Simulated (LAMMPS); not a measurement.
Molecular dynamics of 40 independent impacts of a 50 eV C atom on a fresh (111) slab of Si (diamond structure) at 300 K, 7° from the normal (azimuth 22°), each followed for 4.6 ps in a slab 27 Å deep.

All values are model results, not measurements: classical MD, pair style tersoff/zbl, file SiC.tersoff.zbl; code LAMMPS.

* **mean depth of the ions that stopped in the slab**: 5 ± 1 Å
* **spread of depth**: 6.0 Å
* **share reflected**: 5 of 40
* **share that reached the floor of the slab**: 0 of 40
* **sputter yield**: 0.03 ± 0.02 atoms/ion
* **vacant sites per ion below 4 Å**: 0.12 ± 0.05
* **extra atoms per ion below 4 Å**: 0.72 ± 0.09
* **cost**: roughly 14 core-minutes

Potential: file SiC.tersoff.zbl of the LAMMPS distribution; its header cites Devanathan et al, J Nucl Mater, 253, 47 (1998).

Caution: no electronic stopping, which lengthens ranges. Caution: some ions came near the held bottom, so the tail is cut. Caution: depths under zero lie above the old surface, the extra atoms can include the ion, and sites are counted after a short relaxation.

Errors shown are sampling errors alone.
